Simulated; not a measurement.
Starting structure for a constructed model of the (0001) surface of hcp Ru, a layer of Ti in place of the second plane (bottom of the slab: a bare face, its two planes held).

```yaml
crystal:
  lattice:
    - [2.72140, 0.00000, 0.00000]
    - [-1.36070, 2.35680, 0.00000]
    - [0.00000, 0.00000, 27.00000]
  atoms:
    - { symbol: Ru, position: [0.66667, 0.33333, 0.29814] }
    - { symbol: Ru, position: [0.33333, 0.66667, 0.37764] }
    - { symbol: Ru, position: [0.66667, 0.33333, 0.45714] }
    - { symbol: Ru, position: [0.33333, 0.66667, 0.53664] }
    - { symbol: Ti, position: [0.66667, 0.33333, 0.61925] }
    - { symbol: Ru, position: [0.33333, 0.66667, 0.70186] }
```

Method: PBE (plane waves to 420 eV, PAW).

Set-up: 6 atoms, 10.9 Å thick at the start with caps and adatoms (thin: gaps and levels are the slab's own); mesh 16x16x1; 0.1 eV smearing; dipole correction on; 2 atoms held, the rest relaxed; symmetry of the start imposed; no spin, no spin-orbit, no U. Held atoms (counted from 1): 1, 2.

Task: Which atoms move most when this structure relaxes, how far, and what energy is gained?

Result: the energy falls by 0.040 eV. It is one candidate, not shown to be the stable structure of the face. Moves over a fifth of the largest (Å, atoms counted from 1):

| atom | Δx | Δy | Δz |
|---|---|---|---|
| Ru6 | 0.00 | 0.00 | -0.15 |

Path of the relaxation:

```json
[
 {"step": "1", "E − E_final (eV)": "0.040", "largest force component (eV/Å)": "0.616"},
 {"step": "2", "E − E_final (eV)": "0.001", "largest force component (eV/Å)": "0.081"},
 {"step": "3", "E − E_final (eV)": "0.000", "largest force component (eV/Å)": "0.037"},
 {"step": "4", "E − E_final (eV)": "0.000", "largest force component (eV/Å)": "0.006"}
]
```
